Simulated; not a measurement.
System: NiAs-type NiAs. Method: r²SCAN (plane waves, PAW).

Run with plane-wave cutoff 560 eV, 18×18×12 k mesh (along the axes of the cell as run), Fermi–Dirac smearing 0.05 eV, no spin polarisation, scalar-relativistic PAW data made under PBE.

Properties against volume:

Shape and atoms are relaxed at each volume.

```csv
V (Å³/atom),P (GPa),c (Å),a (Å)
13.525,6.66,4.939,3.556
13.807,3.13,4.975,3.580
14.088,0.00,5.012,3.603
14.370,-2.80,5.047,3.626
14.652,-5.28,5.083,3.649
```

The program is a quantum-chemistry and plane-wave code.
